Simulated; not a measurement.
## Several settings converged on a (001) slab of Rb2MnF4 (cut from a parent of space group no. 139; 14 atoms in the cell)

```yaml
crystal:
  lattice:
    - [4.23966, 0.00000, 0.00000]
    - [0.00000, 4.23966, 0.00000]
    - [0.00000, 0.00000, 25.14872]
  atoms:
    - { symbol: Rb, position: [0.00000, 0.00000, 0.28189] }
    - { symbol: Rb, position: [0.50000, 0.50000, 0.71811] }
    - { symbol: Mn, position: [0.00000, 0.00000, 0.63759], spin: 4.0 }
    - { symbol: F, position: [0.00000, 0.00000, 0.72166] }
    - { symbol: F, position: [0.50000, 0.50000, 0.27834] }
    - { symbol: F, position: [0.00000, 0.50000, 0.63759] }
    - { symbol: F, position: [0.50000, 0.00000, 0.63759] }
    - { symbol: Rb, position: [0.50000, 0.50000, 0.55707] }
    - { symbol: Rb, position: [0.00000, 0.00000, 0.44293] }
    - { symbol: Mn, position: [0.50000, 0.50000, 0.36241], spin: 4.0 }
    - { symbol: F, position: [0.50000, 0.50000, 0.44648] }
    - { symbol: F, position: [0.00000, 0.00000, 0.55352] }
    - { symbol: F, position: [0.50000, 0.00000, 0.36241] }
    - { symbol: F, position: [0.00000, 0.50000, 0.36241] }
```
(The spins are starting values, not results.)

Base method: PBEsol+U, default PAW files made with PBE (plane waves).

Base settings: basis.ecutwfc = 420 eV; kpoints.mp_grid.grid = 3 3 1; hamiltonian.xc = pbesol; hamiltonian.pseudopotentials = {kind: paw} (the program's default PAW files); hamiltonian.hubbard.sites = [{species: Mn, l: d, u_eff: 3.9}] eV; magnetization.spin_polarized = true; scf.occupations.method = fermi_dirac; scf.occupations.width = 0.05 eV.

The count of work is k-points × plane waves × bands × iterations; it is no time. Core times come from one kind of shared machine, to one figure; runs under 30 s give none.

**The vacuum**

The mesh stays at the base's, so the ladder's end is converged at best in this setting alone.

Only quantities that move along the ladder and can be compared are tabulated; the gap is left out on so coarse a mesh.

These are the values that this program gave, and no reference: magnets with a U can end in a higher state.

| vacuum between outermost atoms (Å) | free energy less the last step's (meV/atom) | largest difference of a force vector from the last step's (eV/Å) | count of work / last |
|---|---|---|---|
| 3.0 | -22.33 | 0.218 | 0.34 |
| 4.0 | -6.09 | 0.070 | 0.39 |
| 5.0 | -1.46 | 0.017 | 0.39 |
| 6.0 | -0.34 | 0.004 | 0.45 |
| 7.0 | -0.06 | 0.001 | 0.51 |
| 8.0 | -0.01 | 0.000 | 0.61 |
| 10.0 | -0.01 | 0.000 | 0.55 |
| 12.0 | 0.02 | 0.000 | 0.60 |
| 14.0 | -0.05 | 0.000 | 0.66 |
| 17.0 | 0.01 | 0.000 | 0.69 |
| 20.0 | 0.03 | 0.000 | 0.76 |
| 25.0 | 0.02 | 0.000 | 0.94 |
| 30.0 | 0.00 | 0.000 | 1.0 |

Smallest vacuum between outermost atoms (Å) that holds the forces within 0.005 eV/Å of the last step, with all finer ones: 6.0, at 0.45 of the last step's count of work; the step before is off by 0.017 eV/Å.

Smallest vacuum between outermost atoms (Å) that holds the free energy within 1 meV/atom of the last step, with all finer ones: 6.0, at 0.45 of the last step's count of work; the step before is off by 1.5 meV/atom.

**The k-point mesh**

Only quantities that move along the ladder and can be compared are tabulated.

These are the values that this program gave, and no reference: magnets with a U can end in a higher state.

| kpoints.mp_grid.grid | free energy less the last step's (meV/atom) | largest difference of a force vector from the last step's (eV/Å) | gap on the mesh (eV) | count of work / last | core time / last (rough) |
|---|---|---|---|---|---|
| 2 2 1 | 3.03 | 0.010 | 2.663 | 0.073 | – |
| 3 3 1 | 0.09 | 0.000 | 3.240 | 0.073 | – |
| 4 4 1 | 0.00 | 0.000 | 2.661 | 0.15 | 0.1 |
| 5 5 1 | 0.00 | 0.000 | 2.893 | 0.15 | 0.1 |
| 6 6 1 | -0.01 | 0.000 | 2.661 | 0.28 | 0.3 |
| 7 7 1 | -0.01 | 0.000 | 2.782 | 0.24 | 0.2 |
| 8 8 1 | -0.02 | 0.000 | 2.661 | 0.36 | 0.3 |
| 9 9 1 | -0.02 | 0.000 | 2.735 | 0.36 | 0.3 |
| 11 11 1 | 0.00 | 0.000 | 2.710 | 0.51 | 0.4 |
| 13 13 1 | 0.00 | 0.000 | 2.696 | 0.73 | 0.7 |
| 15 15 1 | 0.00 | 0.000 | 2.688 | 1.0 | 1 |

Coarsest kpoints.mp_grid.grid that holds the free energy within 1 meV/atom of the last step, with all finer ones: 3 3 1, at 0.073 of the last step's count of work; the step before is off by 3.0 meV/atom.

Coarsest kpoints.mp_grid.grid that holds the forces within 0.005 eV/Å of the last step, with all finer ones: 3 3 1, at 0.073 of the last step's count of work; the step before is off by 0.010 eV/Å.

The gap on the mesh jumps up and down from mesh to mesh; it is no smooth measure of convergence.

**The plane-wave cutoff**

The mesh stays at the base's, so the ladder's end is converged at best in this setting alone.

Only quantities that move along the ladder and can be compared are tabulated; the gap is left out on so coarse a mesh.

These are the values that this program gave, and no reference: magnets with a U can end in a higher state.

| basis.ecutwfc | free energy less the last step's (meV/atom) | largest difference of a force vector from the last step's (eV/Å) | count of work / last |
|---|---|---|---|
| 210 eV | 5526.75 | 0.549 | 0.12 |
| 250 eV | 1845.60 | 0.257 | 0.18 |
| 295 eV | 475.67 | 0.079 | 0.22 |
| 355 eV | 57.57 | 0.006 | 0.30 |
| 420 eV | 4.42 | 0.001 | 0.38 |
| 505 eV | 1.26 | 0.001 | 0.47 |
| 630 eV | 0.65 | 0.000 | 0.70 |
| 840 eV | 0.00 | 0.000 | 1.0 |

Coarsest basis.ecutwfc that holds the free energy within 5 meV/atom of the last step, with all finer ones: 420 eV, at 0.38 of the last step's count of work; the step before is off by 58 meV/atom.

Coarsest basis.ecutwfc that holds the forces within 0.02 eV/Å of the last step, with all finer ones: 355 eV, at 0.30 of the last step's count of work; the step before is off by 0.079 eV/Å.

On the base run: the starting cell comes from a database of computed structures (which also holds hypothetical and non-ambient phases and stackings), without a prior relaxation at this level. The slab is cut from that crystal, and its faces are unrelaxed. Its lattice was rescaled by up to half a per cent. The magnetic order is the one reached from the typed start, which is ferromagnetic; others were not searched systematically. With one Mn per layer, the cell can't hold the antiferromagnetic order within the layers that real Rb2MnF4 has, so the gaps belong to ferromagnetic layers. With U or open f shells several self-consistent states can exist.

Keys are those of the program.
